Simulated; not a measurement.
Cell and atoms of amorphous Hf$_{18}$O$_{41}$Nb$_{2}$:

```yaml
crystal:
  lattice:
    - [9.25613, 0.00000, 0.00000]
    - [0.00000, 9.25613, 0.00000]
    - [0.00000, 0.00000, 9.25613]
  atoms:
    - { symbol: Hf, position: [0.67464, 0.99297, 0.51549] }
    - { symbol: Hf, position: [0.03607, 0.83754, 0.34952] }
    - { symbol: Hf, position: [0.03643, 0.15827, 0.58653] }
    - { symbol: Hf, position: [0.92504, 0.78965, 0.76523] }
    - { symbol: Hf, position: [0.57828, 0.16646, 0.91755] }
    - { symbol: Hf, position: [0.75764, 0.83030, 0.13652] }
    - { symbol: Hf, position: [0.95664, 0.14978, 0.18677] }
    - { symbol: Hf, position: [0.39663, 0.03819, 0.21701] }
    - { symbol: Hf, position: [0.20820, 0.00179, 0.86513] }
    - { symbol: Hf, position: [0.53002, 0.73014, 0.70479] }
    - { symbol: Hf, position: [0.76463, 0.39063, 0.60720] }
    - { symbol: Hf, position: [0.03282, 0.37372, 0.91370] }
    - { symbol: Hf, position: [0.25418, 0.45167, 0.20207] }
    - { symbol: Hf, position: [0.13686, 0.54756, 0.57220] }
    - { symbol: Hf, position: [0.40852, 0.71918, 0.31387] }
    - { symbol: Hf, position: [0.86960, 0.48536, 0.26732] }
    - { symbol: Hf, position: [0.57072, 0.32678, 0.30333] }
    - { symbol: Hf, position: [0.26583, 0.65496, 0.89813] }
    - { symbol: O, position: [0.24121, 0.08004, 0.66287] }
    - { symbol: O, position: [0.96593, 0.31695, 0.71978] }
    - { symbol: O, position: [0.79534, 0.73122, 0.94078] }
    - { symbol: O, position: [0.30487, 0.66256, 0.11822] }
    - { symbol: O, position: [0.21067, 0.32945, 0.55578] }
    - { symbol: O, position: [0.79883, 0.89498, 0.37089] }
    - { symbol: O, position: [0.39369, 0.30329, 0.82380] }
    - { symbol: O, position: [0.37486, 0.84395, 0.82082] }
    - { symbol: O, position: [0.72121, 0.86011, 0.68636] }
    - { symbol: O, position: [0.53331, 0.85992, 0.19947] }
    - { symbol: O, position: [0.99652, 0.99785, 0.73640] }
    - { symbol: O, position: [0.33085, 0.60416, 0.67281] }
    - { symbol: O, position: [0.04237, 0.07900, 0.38060] }
    - { symbol: O, position: [0.71074, 0.57639, 0.72140] }
    - { symbol: O, position: [0.95044, 0.45608, 0.48441] }
    - { symbol: O, position: [0.01721, 0.75384, 0.56007] }
    - { symbol: O, position: [0.53537, 0.08991, 0.70454] }
    - { symbol: O, position: [0.80614, 0.16518, 0.55075] }
    - { symbol: O, position: [0.57329, 0.34759, 0.06746] }
    - { symbol: O, position: [0.70307, 0.03460, 0.03357] }
    - { symbol: O, position: [0.05772, 0.35790, 0.22486] }
    - { symbol: O, position: [0.25744, 0.90001, 0.30395] }
    - { symbol: O, position: [0.19347, 0.62582, 0.37298] }
    - { symbol: O, position: [0.54397, 0.10645, 0.36761] }
    - { symbol: O, position: [0.49852, 0.60559, 0.90217] }
    - { symbol: O, position: [0.78454, 0.26311, 0.24589] }
    - { symbol: O, position: [0.06177, 0.57911, 0.78872] }
    - { symbol: O, position: [0.69991, 0.32822, 0.82829] }
    - { symbol: O, position: [0.35185, 0.25566, 0.23975] }
    - { symbol: O, position: [0.87536, 0.44819, 0.02839] }
    - { symbol: O, position: [0.50463, 0.80423, 0.50045] }
    - { symbol: O, position: [0.93625, 0.68648, 0.23397] }
    - { symbol: O, position: [0.43765, 0.50523, 0.31887] }
    - { symbol: O, position: [0.10988, 0.81745, 0.91181] }
    - { symbol: O, position: [0.07389, 0.16603, 0.98675] }
    - { symbol: O, position: [0.37849, 0.06890, 0.00290] }
    - { symbol: O, position: [0.54459, 0.33184, 0.54492] }
    - { symbol: O, position: [0.96036, 0.93796, 0.15043] }
    - { symbol: O, position: [0.68128, 0.60000, 0.15140] }
    - { symbol: O, position: [0.22261, 0.44602, 0.98403] }
    - { symbol: O, position: [0.70182, 0.47693, 0.40657] }
    - { symbol: Nb, position: [0.67325, 0.51530, 0.95426] }
    - { symbol: Nb, position: [0.39083, 0.24252, 0.64354] }
```

Methods: PBE, scalar-relativistic without spin-orbit coupling; r2SCAN, scalar-relativistic without spin-orbit coupling; HSE06, scalar-relativistic without spin-orbit coupling. Neutral PBE cell, which sets geometry, pressure and energy: sampling: a 2×2×2 Γ-centred mesh; Fermi-Dirac width 0.02 eV; no spin polarisation. Exact exchange is cut at the faces of this 9 Å cell, which leaves hybrid gaps a finite-size error.

Preparation: random packing, a CHGNet melt and quench, and a DFT relaxation. O atoms were pushed apart during the dynamics, to hinder bonds among them. The hot cell started wider than the set density and was brought back towards it in steps. It is the lowest in DFT energy of 2 quenches. It is a model cell: composition and starting density were chosen by hand, and all elements were melted together. No dispersion term was used. The quench was far faster than any real one, so the model tends to hold more defects than a real film. Values belong to this one cell and scatter from quench to quench. The volume was held where the preparation left it.

### Question
Give the pressure, the energy against reference phases and the spacing of the highest filled and lowest empty levels.

### Answer

The pressure on a 2×2×2 Γ-centred mesh comes out as -0.76 GPa, the largest force and stress component on that mesh (the relaxation ran on the zone centre alone) comes out as 0.11 eV/Å and 1.7 GPa and the energy relative to HfO2 (P2_1/c) + Nb2O5 (C2/m) (lowest mix at this level among the phases computed, not always the ambient ones) is 0.175 eV/atom. The gap between localised states on a 2×2×2 Γ-centred mesh (PBE) is 3.28 eV and the gap between localised states at the zone centre (PBE) comes out as 3.30 eV. The gap between localised states at the zone centre (r2SCAN) is 3.68 eV, the gap between localised states at the zone centre (HSE06) is 4.79 eV and the distance between the nearest levels spread over more than a fifth of the atoms or a third of the atoms of their main element (six at least) (PBE, zone centre) is 3.95 eV.

### Question
At PBE and the zone centre, how localised are the states just below and above the Fermi level (participation number: the atoms over which a state spreads)?

### Answer
The highest filled state is spread over 9.1 atoms' worth, largest on O57, with weights by element (charge in smoothed Voronoi cells) O 0.95, Hf 0.04, Nb 0.01. The lowest empty state is spread over 3.1 atoms' worth, largest on Nb60, with weights by element (charge in smoothed Voronoi cells) Nb 0.56, O 0.33, Hf 0.10.

At PBE the levels at both edges of the gap are localised (band-tail or defect states), and the nearest spread-out levels lie 3.9 eV apart at the zone centre.

Neighbours within Hf-Hf 3.34 Å, Hf-O 2.56 Å, Hf-Nb 3.23 Å, O-O 1.58 Å, O-Nb 2.53 Å, Nb-Nb 3.12 Å count as bonded. Two cations that share two anions don't count as bonded, nor two that share one unless they lie closer than Hf-Hf 3.25 Å, Hf-Nb 3.15 Å, Nb-Nb 3.04 Å.

Added carriers, by PBE, scalar-relativistic without spin-orbit coupling on the zone centre alone. Charged cells keep the cell fixed and stand in a uniform background, with no image correction, at a width of 0.01 eV; where the count is odd the moment is locked at 1 μB, unless the neutral cell bore moments. Each starts from the undistorted neutral geometry alone. PBE's self-interaction favours spread-out carriers, so it can miss traps that a hybrid finds.

### Question
What happens at PBE when the cell takes an extra electron and the atoms relax?

### Answer
Relaxation lowers the charged cell by 0.36 eV. The largest moves are O48 0.14 Å, O37 0.13 Å, O32 0.10 Å, O39 0.10 Å. The level that holds the added charge spreads over 2.8 atoms' worth, most on Nb60 (weight 0.58): a localised (trapped) carrier, which neighbours of that atom can share. No bond crosses its cut-off with a change of over 0.15 Å (metal-metal contacts aside). Made neutral again at that geometry, the cell lies +0.49 eV from the neutral start.

### Question
What happens at PBE when the cell takes a hole and the atoms relax?

### Answer
Relaxation lowers the charged cell by 0.21 eV. The largest moves are O51 0.23 Å, Nb60 0.14 Å, O41 0.13 Å, O21 0.11 Å. The level that was emptied spreads over 3.8 atoms' worth, most on O57 (weight 0.46): a localised (trapped) carrier, which neighbours of that atom can share. Bonds broken: Hf2-O41. Made neutral again at that geometry, the cell lies +0.63 eV from the neutral start.
